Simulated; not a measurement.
Output of an unnamed-code run (abridged):

```
WARN dft: RAYON_NUM_THREADS=1 ignored (pool sized by the plan → 1); use --threads N
Pseudopotentials: kind: paw
Pseudopotential: Fe, paw, valence charge 16
Pseudopotential: Ni, paw, valence charge 18
Crystal: 4 atoms, lattice volume = 44.337 Å³
Basis set: ecut = 420 eV, 847 PW (Γ), exchange–correlation on 48×48×48 points (8 copies of the dense FFT grid, shifted against one another)
Bands: 45, of which v1, the nominal top of the filled ones, is band 35 counted from 1 (34 counted from 0)
Symmetry: 8 space group operations
Space group: P4mm (ITA 99), of the structure as read, at distance tolerance 3.5e-5 Å
Magnetic group: BNS 99.163 (UNI 823), of the structure as read, at distance tolerance 3.5e-5 Å
k-points: 75 of 729 (time reversal used)
Initial density: superposition of atomic densities (chi_scale 0.1, normalization cell)
Starting moments: Σ|m| = 4.5 μB on 4 of 4 sites
Initial wavefunctions: pseudopotential atomic-orbital guess
Eigensolver: davidson
Functional: x = pbe(κ = 0.804, μ = 0.2195149727645171), c = pbe(β = 0.06672455060314922)
SCF iter   1: F=—  HF=-21997.743813 eV  |F-HF|=—  |Δ(HF+E_count)|=         —  Δρ=1.12e-1 (↑3.59e-2 ↓1.12e-1)  dr2=2.65e0  dr2_m=1.83e0  M=5.426 μB ∫|m|=5.653 μB  β_m=0.30  ethr=3.10e-3  ⟨swp⟩=5.3  Hψ=21037  notcnv=0  defer=77
Mixer restart at iter 1: flushing history
all-band conjugate gradients solve this SCF's bands
preconditioner: auto → Kerker (q_TF=auto, 2.944 Å⁻¹)
spin=Collinear: Kerker preconditioning applied to the charge; magnetization (m = ρ↑ − ρ↓) channel mixes plain (no charge-response kernel on spin).
SCF iter   2: F=—  HF=-21997.130048 eV  |F-HF|=—  |Δ(HF+E_count)|=   6.14e-1  Δρ=4.76e-2 (↑4.76e-2 ↓4.58e-2)  dr2=4.49e-1  dr2_m=7.45e-1  M=5.328 μB ∫|m|=5.609 μB  β_m=0.40  ethr=3.10e-3  ⟨swp⟩=2.5  Hψ=10820  notcnv=0  defer=495
SCF iter   3: F=—  HF=-21998.669645 eV  |F-HF|=—  |Δ(HF+E_count)|=    1.54e0  Δρ=2.66e-2 (↑2.66e-2 ↓1.71e-2)  dr2=1.02e-1  dr2_m=1.69e-1  M=5.174 μB ∫|m|=5.536 μB  β_m=0.58  ethr=6.41e-4  ⟨swp⟩=2.3  Hψ=10236  notcnv=0  defer=496
SCF iter   4: F=—  HF=-21999.802060 eV  |F-HF|=—  |Δ(HF+E_count)|=    1.13e0  Δρ=2.46e-2 (↑1.51e-2 ↓2.46e-2)  dr2=4.92e-1  dr2_m=1.59e-2  M=4.931 μB ∫|m|=5.377 μB  β_m=0.57  ethr=1.46e-4  ⟨swp⟩=2.5  Hψ=12427  notcnv=0  defer=498
SCF iter   5: F=—  HF=-21999.938143 eV  |F-HF|=—  |Δ(HF+E_count)|=   1.36e-1  Δρ=1.31e-2 (↑9.68e-3 ↓1.31e-2)  dr2=1.54e-1  dr2_m=5.05e-3  M=4.889 μB ∫|m|=5.357 μB  β_m=0.68  ethr=1.46e-4  ⟨swp⟩=2.0  Hψ=10376  notcnv=0  defer=497
SCF iter   6: F=—  HF=-21999.992915 eV  |F-HF|=—  |Δ(HF+E_count)|=   5.48e-2  Δρ=2.43e-3 (↑1.61e-3 ↓2.43e-3)  dr2=3.68e-3  dr2_m=5.21e-4  M=4.829 μB ∫|m|=5.317 μB  β_m=0.84  ethr=1.46e-4  ⟨swp⟩=2.0  Hψ=11110  notcnv=0  defer=478
SCF iter   7: F=—  HF=-21999.996319 eV  |F-HF|=—  |Δ(HF+E_count)|=   3.40e-3  Δρ=1.20e-3 (↑6.13e-4 ↓1.20e-3)  dr2=8.17e-4  dr2_m=1.82e-4  M=4.828 μB ∫|m|=5.324 μB  β_m=0.87  ethr=5.25e-6  ⟨swp⟩=2.0  Hψ=11932  notcnv=0  defer=462
   [... 2 lines left out ...]
SCF iter  10: F=—  HF=-21999.996511 eV  |F-HF|=—  |Δ(HF+E_count)|=   7.07e-5  Δρ=2.42e-4 (↑8.43e-5 ↓2.42e-4)  dr2=2.70e-5  dr2_m=4.94e-6  M=4.818 μB ∫|m|=5.317 μB  β_m=0.82  ethr=3.92e-7  ⟨swp⟩=2.0  Hψ=9510  notcnv=0  defer=462
SCF iter  11: F=—  HF=-21999.996515 eV  |F-HF|=—  |Δ(HF+E_count)|=   4.81e-6  Δρ=1.14e-4 (↑8.14e-5 ↓1.14e-4)  dr2=8.07e-6  dr2_m=6.44e-7  M=4.819 μB ∫|m|=5.317 μB  β_m=0.72  ethr=3.86e-8  ⟨swp⟩=2.0  Hψ=9277  notcnv=0  defer=462
SCF iter  12: F=—  HF=-21999.996514 eV  |F-HF|=—  |Δ(HF+E_count)|=   1.23e-6  Δρ=7.12e-5 (↑2.94e-5 ↓7.12e-5)  dr2=2.94e-6  dr2_m=2.15e-7  M=4.819 μB ∫|m|=5.317 μB  β_m=0.61  ethr=1.15e-8  ⟨swp⟩=2.3  Hψ=10263  notcnv=0  defer=462
SCF iter  13: F=—  HF=-21999.996514 eV  |F-HF|=—  |Δ(HF+E_count)|=   2.19e-7  Δρ=2.02e-5 (↑1.29e-5 ↓2.02e-5)  dr2=2.89e-7  dr2_m=1.01e-8  M=4.819 μB ∫|m|=5.317 μB  β_m=0.81  ethr=4.20e-9  ⟨swp⟩=2.3  Hψ=8619  notcnv=0  defer=462
SCF iter  14: F=—  HF=-21999.996514 eV  |F-HF|=—  |Δ(HF+E_count)|=   2.72e-9  Δρ=7.26e-6 (↑3.71e-6 ↓7.26e-6)  dr2=3.55e-8  dr2_m=1.76e-9  M=4.819 μB ∫|m|=5.317 μB  β_m=0.84  ethr=4.13e-10  ⟨swp⟩=2.1  Hψ=9107  notcnv=0  defer=462
SCF iter  15: F=-21999.996514 eV  HF=-21999.996514 eV  |F-HF|=7.88e-9  |Δ(HF+E_count)|=   4.10e-9  Δρ=4.18e-6 (↑1.30e-6 ↓4.18e-6)  dr2=9.34e-9  dr2_m=1.39e-9  M=4.819 μB ∫|m|=5.317 μB  ethr=5.07e-11  ⟨swp⟩=7.3  Hψ=26867  notcnv=0
SCF 1 converged in 15 iterations: F = -21999.996514 eV  dr2 = 9.34e-9
SCF converged after 15 iterations
Magnetization: 4.8186 μB (37.4093 up, 32.5907 down)
Absolute magnetization: 5.3198 μB (∫|ρ↑−ρ↓|, with the PAW one-centre terms)
Spin contamination: 0.1074 ħ² per cell (⟨S²⟩ above its minimum at these occupations)
Per-site moments (μB) at R_I (Å): [(2.90252320181484, 1.017883376436933), (0.6912102757242173, 1.017883376436933), (0.691210275724218, 1.017883376436933), (0.6872939951822401, 1.0323630842219507)]
Free energy (F): -21999.996514 eV
Harris-Foulkes:  -21999.996514 eV  (|F-HF|=7.88e-9)
Internal energy: -21999.977234 eV  (E = F + TS)
E sigma→0 (E₀):  -21999.986874 eV
Entropy (-TS):   -0.019280 eV (-4.820 meV/atom)
Fermi energy:    18.385344 eV
--- Per-component energies (eV) ---
  E_band       = -1075.264750
  E_kinetic    = 1194.636129
  E_local      = -12469.023327  (includes V_loc(G=0)·N_el)
  E_nonlocal   = 2126.057205
  E_hartree    = 5213.389588
  E_xc         = -372.092530
  E_vxc        = -479.578533  (∫ρ·V_xc dr)
  E_paw        = -6255.538104  (= ΣΔE_a)
  E_vpaw       = -1874.134503  (= ΣTr[D̂ρ^β])
  E_aug_tail   = 0.002195  (compensation charges beyond the density's cutoff)
  E_ewald      = -11437.408390
  E_smearing   = -0.019280  (= −TS)
  E_closure    = 0.000000  (closes the sum)
  Σ components = -21999.996514   (vs F -21999.996514, Δ=0.00e0)
--- Forces (eV/Å), atoms counted from 1 ---
  atom   1  Fe    -0.00000000     0.00000000    -0.37921065
  atom   2  Ni    -0.00000000     0.00000000     0.17627789
  atom   3  Ni     0.00000000     0.00000000     0.17627789
  atom   4  Ni     0.00000000     0.00000000     0.02665940
  max |Σ_I F_I| component: 4.52e-6 eV/Å
--- Stress (GPa, compression-positive) ---
        1.019548       0.000000       0.000000
        0.000000       1.019548       0.000000
        0.000000       0.000000       1.044570
  P = ⅓ Tr σ = 1.0279 GPa (10.279 kbar)
  The stress holds the Pulay correction. Without it, at fixed plane waves, as pw.x and ABINIT print it: P = 0.9591 GPa
--- Band table (eV; the first three rows and the last of 150) ---
  k-point 0 ↑: bands = ["-85.4073", "-85.3780", "-85.3746", "-70.7937", "-45.8407", "-45.8407", "-45.8400", "-45.7722", "-45.7711", "-45.7711", "-45.6956", "-45.6956", "-45.6934", "-36.8226", "-36.8216", "-36.8216", "9.1653", "13.0132", "13.0167", [...]
  k-point 1 ↑: bands = ["-85.4065", "-85.3779", "-85.3754", "-70.7937", "-45.8384", "-45.8384", "-45.8363", "-45.7724", "-45.7716", "-45.7716", "-45.6974", "-45.6974", "-45.6974", "-36.8233", "-36.8217", "-36.8217", "9.3257", "13.0629", "13.0928", [...]
  k-point 2 ↑: bands = ["-85.4044", "-85.3779", "-85.3775", "-70.7937", "-45.8322", "-45.8322", "-45.8258", "-45.7730", "-45.7730", "-45.7728", "-45.7086", "-45.7020", "-45.7020", "-36.8250", "-36.8219", "-36.8219", "9.7977", "13.1466", "13.2991", [...]
  k-point 74 ↓: bands = ["-84.4901", "-84.4894", "-84.4866", "-67.4204", "-44.9962", "-44.9688", "-44.9661", "-44.9659", "-44.8498", "-44.8472", "-44.8467", "-44.8208", "-44.8191", "-33.5304", "-33.5302", "-33.5302", "13.7760", "13.9232", "13.9242", [...]
```

The structure:

```xyz
4
Lattice="3.5394 0.0000 0.0000 0.0000 3.5394 0.0000 0.0000 0.0000 3.5394" Properties=species:S:1:pos:R:3 pbc="T T T"
Fe     0.0000     0.0000     0.0500
Ni     0.0000     1.7697     1.7697
Ni     1.7697     0.0000     1.7697
Ni     1.7697     1.7697     0.0000
```
Moments meant for the start (each program seeds them in its own way; μB, in the order of the atoms Fe Ni Ni Ni): 3.0 0.5 0.5 0.5.

Q: What input produced this log?

A: Other spellings and defaults could give the same log, and not every line can be read from it. The input that was run (DFT, PBE, plane waves, default PAW files):

Unnamed-code input:
```yaml
# Ni3Fe
crystal:
  lattice:
    - [3.53935000, 0.00000000, 0.00000000]
    - [0.00000000, 3.53935000, 0.00000000]
    - [0.00000000, 0.00000000, 3.53935000]
  atoms:
    - { symbol: Fe, position_ang: [0.00000000, 0.00000000, 0.05000040], spin: 3.0 }
    - { symbol: Ni, position_ang: [0.00000000, 1.76967500, 1.76967500], spin: 0.5 }
    - { symbol: Ni, position_ang: [1.76967500, 0.00000000, 1.76967500], spin: 0.5 }
    - { symbol: Ni, position_ang: [1.76967500, 1.76967500, 0.00000000], spin: 0.5 }
basis:
  ecutwfc: 420.0
kpoints:
  mp_grid: { grid: [9, 9, 9] }
hamiltonian:
  xc: pbe
  pseudopotentials: { kind: paw }
magnetization:
  spin_polarized: true
scf:
  occupations: { method: gaussian, width: 0.1 }
output:
  forces: true
  eigenvalues: true
  stress: true
```

The starting cell has typed, rounded lattice constants, without a prior relaxation at this level. Its lattice was rescaled by up to half a per cent. One atom was moved a little off its site on purpose. The magnetic order is the one reached from the typed start; others were not searched systematically. The unnamed code's pressure includes its estimate of the finite-basis (Pulay) stress.

The unnamed code is a quantum-chemistry and plane-wave program.
